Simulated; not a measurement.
Start from Mg2Ge in the anti-fluorite structure (space group Fm-3m, No. 225; a = 6.421 Å). Axes: x, y, z lie along the cube axes.

The values are results of PBE, spin-orbit coupling left out, not measurements.

It is then changed as follows: the cell is scaled by 1.0044 in all directions, atoms relaxed at fixed cell.

Task: Predict the stress tensor and what it implies for the stiffness.

Result: Stress of the strained cell less that of the base (GPa, compression positive):
```
  -0.64    0.00    0.00
   0.00   -0.64    0.00
   0.00    0.00   -0.64
```

Then B = −ΔP/(ΔV/V₀) with ΔV/V₀ = 0.0133 gives secant stiffness values (nonlinear terms included at this strain): B ≈ 48 GPa.

Whether these cells are dynamically stable was not tested.
